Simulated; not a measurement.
Base system: Li in the bcc (W type) structure (space group Im-3m, No. 229; relaxed with 0.1 eV smearing).

```yaml
crystal:
  lattice:
    - [-1.71714, 1.71714, 1.71714]
    - [1.71714, -1.71714, 1.71714]
    - [1.71714, 1.71714, -1.71714]
  atoms:
    - { symbol: Li, position: [0.00000, 0.00000, 0.00000] }
```

Cartesian axes are those of the cell as printed.

Calculations: PBEsol (PAW, no spin-orbit coupling).

The change: a pure shear with ε_xy = ε_yx = 0.0171, atoms relaxed at fixed cell.

Question: Predict the stress tensor and what it implies for the stiffness.

Answer: Stress of the strained cell less that of the base (GPa, compression positive):
```
    0.0    -0.4     0.0
   -0.4     0.0     0.0
    0.0     0.0     0.0
```

Then −Δσ/γ with γ = 2ε = 0.0342 gives secant stiffness values (nonlinear terms included at this strain): C66 ≈ 11 GPa.

No phonon test of stability was made.
